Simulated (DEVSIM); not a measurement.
Device: TiN/Si3N4/p-Ge capacitor, at 300 K.

Layer 1 from the left is Si3N4, thickness (nm) 34.0. Layer 2 from the left is Ge, thickness (nm) 6000, Na (cm⁻³) 9.9e15.

Metal gate on the left, work function 4.7 eV. Fixed charge at the semiconductor interface -5.3e11 cm⁻² (in units of +e); no interface traps.

The device is made up for the run: typed textbook-type constants, with dimensions and the other settings drawn at random. Values at 300 K.

Si3N4: gap (eV) 5.1, affinity (eV) 2.1, permittivity 7.5. Ge: gap (eV) 0.664, affinity (eV) 4, permittivity 16, Nc (cm⁻³) 1.04e19, Nv (cm⁻³) 6e18.

Model (solved in DEVSIM): 1D Poisson equation in equilibrium, Boltzmann statistics, complete ionisation; no quantum confinement or tunnelling. Metal contacts follow the ideal Schottky-Mott rule: no Fermi-level pinning, no interface dipoles.

Problem. What does the simulation give for the minimum of the low-frequency capacitance, the threshold voltage (band bending 2φF), the flat-band voltage?

Solution. minimum of the low-frequency capacitance 0.0545 μF/cm²; threshold voltage (band bending 2φF) 1.15 V; flat-band voltage 0.64 V.
